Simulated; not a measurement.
Input and output of a self-consistent single point for a (110) slab of Cs2O2 (cut from a parent of space group no. 71; 8 atoms in the cell) (unnamed code).

Computed with PBEsol, default PAW files made with PBE (plane waves; the unnamed code).

```yaml
crystal:
  lattice:
    - [5.38908, 0.00000, 0.00000]
    - [-5.53157, 5.38719, 0.00000]
    - [0.00000, 0.00000, 20.31558]
  atoms:
    - { symbol: Cs, position: [0.49288, 0.81083, 0.41196] }
    - { symbol: Cs, position: [0.50712, 0.31795, 0.41196] }
    - { symbol: Cs, position: [0.49288, 0.49896, 0.58804] }
    - { symbol: Cs, position: [0.50712, 0.00608, 0.58804] }
    - { symbol: O, position: [0.00000, 0.32781, 0.47937] }
    - { symbol: O, position: [0.00000, 0.80097, 0.34456] }
    - { symbol: O, position: [0.00000, 0.01594, 0.65544] }
    - { symbol: O, position: [0.00000, 0.48910, 0.52063] }
```

Reference input (self-consistent single point, DFT, PBEsol, plane waves, default PAW files made with PBE): basis.ecutwfc = 420 eV; kpoints.mp_grid.grid = 5 5 1; hamiltonian.xc = pbesol; hamiltonian.pseudopotentials = {kind: paw} (the program's default PAW files); scf.occupations.method = fermi_dirac; scf.occupations.width = 0.05 eV. This run's input differs from it in these lines:

Unnamed-code input:
```diff
@@ -16,3 +16,3 @@
 basis:
-  ecutwfc: 420.0
+  ecutwfc: 250.0
 kpoints:
```

Log, with long lists cut:

```
SCF iter   1: F=—  HF=-24574.520615 eV  |F-HF|=—  |Δ(HF+E_count)|=         —  Δρ=2.81e-2  dr2=3.82e0  ethr=1.77e-3  ⟨swp⟩=12.3  Hψ=2174  notcnv=0  defer=11
all-band conjugate gradients solve this SCF's bands
preconditioner: auto → LDOS
SCF iter   2: F=—  HF=-24573.989272 eV  |F-HF|=—  |Δ(HF+E_count)|=   5.31e-1  Δρ=1.11e-2  dr2=3.35e-1  ethr=1.77e-3  ⟨swp⟩=3.2  Hψ=733  notcnv=0  defer=17
   [... lines left out ...]
SCF iter   9: F=—  HF=-24574.012679 eV  |F-HF|=—  |Δ(HF+E_count)|=   2.35e-4  Δρ=4.44e-4  dr2=3.75e-4  ethr=1.35e-6  ⟨swp⟩=1.8  Hψ=374  notcnv=0  defer=17
SCF iter  10: F=—  HF=-24574.012693 eV  |F-HF|=—  |Δ(HF+E_count)|=   1.33e-5  Δρ=7.48e-5  dr2=1.10e-5  ethr=6.25e-7  ⟨swp⟩=1.3  Hψ=329  notcnv=0  defer=17
SCF iter  11: F=—  HF=-24574.012711 eV  |F-HF|=—  |Δ(HF+E_count)|=   1.85e-5  Δρ=2.91e-5  dr2=1.77e-6  ethr=1.83e-8  ⟨swp⟩=2.0  Hψ=566  notcnv=0  defer=17
SCF iter  12: F=-24574.012711 eV  HF=-24574.012711 eV  |F-HF|=5.15e-8  |Δ(HF+E_count)|=   2.46e-7  Δρ=3.36e-6  dr2=7.38e-8  ethr=1.67e-10  ⟨swp⟩=16.7  Hψ=1812  notcnv=0
SCF 1 converged in 12 iterations: F = -24574.012711 eV  dr2 = 7.38e-8
Free energy (F): -24574.012711 eV
Internal energy: -24573.832745 eV  (E = F + TS)
E sigma→0 (E₀):  -24573.922728 eV
Entropy (-TS):   -0.179967 eV (-22.496 meV/atom)
Fermi energy:    -1.708629 eV
--- Forces (eV/Å), atoms counted from 1 ---
  atom   1  Cs     0.01499263     0.03215815    -0.64882897
  atom   2  Cs    -0.03175049    -0.01583768    -0.64882897
  atom   3  Cs     0.03175049     0.01583768     0.64882897
  atom   4  Cs    -0.01499263    -0.03215815     0.64882897
  atom   5  O     -0.16385846     0.15958165     0.14902274
  atom   6  O     -0.01167840     0.01137359     1.19826490
  atom   7  O      0.01167840    -0.01137359    -1.19826490
  atom   8  O      0.16385846    -0.15958165    -0.14902274
--- Stress (GPa, compression-positive) ---
       -0.444267       0.115925       0.070740
        0.115925      -0.438134      -0.068894
        0.070739      -0.068893      -0.881074
  P = ⅓ Tr σ = -0.5878 GPa (-5.878 kbar)
  The stress holds the Pulay correction. Without it, at fixed plane waves, as pw.x and ABINIT print it: P = -9.5041 GPa
```

The run converged in 12 iterations. Against the reference run the free energy rises by 931 meV/atom and the largest force goes from 1.432 to 1.198 eV/Å.

The starting cell comes from a database of computed structures (which also holds hypothetical and non-ambient phases and stackings), without a prior relaxation at this level. The slab is cut from that crystal, and its faces are unrelaxed. The cut runs through peroxide O–O bonds: only the pair in the middle (atoms 5 and 8) is whole, and each face ends in a single O atom (6 and 7), an open-shell site that a run without spin polarisation describes poorly. Its lattice was rescaled by up to half a per cent. Spin polarisation is off, though cut faces can carry moments; the slab shows no gap. Forces in this geometry exceed 1 eV/Å. The cutoff lies below the one recommended for these files.
